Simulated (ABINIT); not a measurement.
Short convergence ladders for ZnSe (R3m, 2 atoms in the cell)

```yaml
crystal:
  lattice:
    - [0.00000, 2.82083, 2.82083]
    - [2.82083, 0.00000, 2.82083]
    - [2.82083, 2.82083, 0.00000]
  atoms:
    - { symbol: Zn, position: [0.00512, 0.00512, 0.00512] }
    - { symbol: Se, position: [0.25000, 0.25000, 0.25000] }
```

Base method: LDA (PW92), PAW (JTH v2.0 LDA PAW) (plane waves; ABINIT 10.0.3).

Base settings: pseudos = [Zn.LDA_PW-JTH.xml, Se.LDA_PW-JTH.xml]; ecut = 30 Ha; pawecutdg = 60 Ha; ixc = 7; occopt = 3; tsmear = 0.01 eV; ngkpt = 3 3 3; nshiftk = 1; shiftk = 0 0 0; potentials = JTH v2.0 LDA PAW.

The count of work is k-points × plane waves × bands × iterations; it is no time. 

**Shifted k-point meshes**

In this ladder: shiftk = 0.5 0.5 0.5.

Only quantities that move along the ladder and can be compared are tabulated.

These are the values that this program gave, and no reference: the one-centre exchange-correlation terms come from a truncated expansion.

| ngkpt | free energy less the last step's (meV/atom) | pressure (GPa) | largest difference of a force vector from the last step's (eV/Å) | count of work / last |
|---|---|---|---|---|
| 2 2 2 | 27.91 | -2.18 | 0.520 | 0.0021 |
| 4 4 4 | -0.34 | -2.57 | 0.028 | 0.014 |
| 6 6 6 | -0.05 | -2.57 | 0.001 | 0.030 |
| 8 8 8 | 0.00 | -2.57 | 0.000 | 0.068 |
| 10 10 10 | 0.00 | -2.57 | 0.000 | 0.13 |
| 12 12 12 | 0.00 | -2.57 | 0.000 | 0.21 |
| 14 14 14 | 0.00 | -2.57 | 0.000 | 0.34 |
| 16 16 16 | 0.00 | -2.57 | 0.000 | 0.50 |
| 20 20 20 | 0.00 | -2.58 | 0.000 | 1.0 |

Coarsest ngkpt that holds the free energy within 2 meV/atom of the last step, with all finer ones: 4 4 4, at 0.014 of the last step's count of work; the step before is off by 28 meV/atom.

Coarsest ngkpt that holds the forces within 0.005 eV/Å of the last step, with all finer ones: 6 6 6, at 0.030 of the last step's count of work; the step before is off by 0.028 eV/Å.

Coarsest ngkpt that holds the pressure within 0.05 GPa of the last step, with all finer ones: 4 4 4, at 0.014 of the last step's count of work; the step before is off by 0.40 GPa.

**The SCF threshold**

The mesh stays at the base's, so the ladder's end is converged at best in this setting alone.

Only quantities that move along the ladder and can be compared are tabulated; the gap is left out on so coarse a mesh.

These are the values that this program gave, and no reference: the one-centre exchange-correlation terms come from a truncated expansion.

```tsv
toldfe	pressure (GPa)	largest difference of a force vector from the last step's (eV/Å)	count of work / last
0.0037 Ha	-3.73	0.046	0.13
0.00037 Ha	-3.94	0.023	0.16
3.7e-05 Ha	-1.06	0.006	0.21
3.7e-06 Ha	-1.06	0.006	0.21
3.7e-07 Ha	-1.09	0.000	0.29
3.7e-09 Ha	-1.19	0.000	0.39
1e-09 Ha	-1.19	0.000	0.39
3.7e-12 Ha	-1.19	0.000	0.47
3.7e-14 Ha	-1.19	0.000	1.0
```

Coarsest toldfe that holds the pressure within 0.05 GPa of the last step, with all finer ones: 3.7e-09 Ha, at 0.39 of the last step's count of work; the step before is off by 0.09 GPa.

Coarsest toldfe that holds the forces within 0.02 eV/Å of the last step, with all finer ones: 3.7e-05 Ha, at 0.21 of the last step's count of work; the step before is off by 0.023 eV/Å.

On the base run: the starting cell has typed, rounded lattice constants, without a prior relaxation at this level. Its lattice was rescaled by up to half a per cent. One atom was moved a little off its site on purpose.
